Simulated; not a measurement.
Consider a 16-atom cell of (Ga,Tl)Sb built on the zinc blende structure, site fractions Ga 0.500, Tl 0.500, short-range order -0.17 among the nearest mixed sites of the first mixed sublattice (0 is random, a negative value favours unlike neighbours), space group Ima2 at the end, an ordered arrangement that its symmetry holds, its cell sheared by up to 20° against the end member's. Its start, already relaxed with the CHGNet potential and strongly sheared away from ideal zinc blende:

```
CELL_PARAMETERS angstrom
     -1.16561     6.70415     5.86213
      6.70408    -1.16553     5.86204
      5.53832     5.53832     0.00022
ATOMIC_POSITIONS crystal
  Ga 0.04010 0.04015 0.95992
  Ga 0.04014 0.04010 0.45991
  Tl 0.86343 0.43361 0.10152
  Ga 0.99895 0.57695 0.46203
  Ga 0.57696 0.99895 0.96202
  Tl 0.43361 0.86342 0.60152
  Tl 0.42143 0.42146 0.07855
  Tl 0.42145 0.42144 0.57855
  Sb 0.25116 0.12292 0.06296
  Sb 0.12292 0.25116 0.56296
  Sb 0.08832 0.70982 0.04063
  Sb 0.08834 0.70975 0.66123
  Sb 0.70975 0.08834 0.16123
  Sb 0.70982 0.08832 0.54063
  Sb 0.56018 0.67343 0.13318
  Sb 0.67344 0.56018 0.63317
```

Calculation: PBE (plane waves to 420 eV, PAW). No spin–orbit coupling; with elements this heavy it can move edges by tenths of an eV. Its k-point mesh 4×4×4, Fermi–Dirac width 0.01 eV.

Predict the alloy's volume, bond lengths and gap.

volume per atom: 34.64 Å³
Ga–Sb bonds (within 1.22 times the sum of covalent radii): 2.813 Å on average, from 2.674 to 3.150 (18)
Sb–Tl bonds (within 1.22 times the sum of covalent radii): 3.351 Å on average, from 3.283 to 3.443 (18)
check of the structure type: not passed: over a tenth of the atoms count other neighbours than the ideal type within 1.2 times their shortest bond (scaled by covalent radii), so no mixing enthalpy is given
PBE gap over the mesh and listed points off it: 0.17 eV
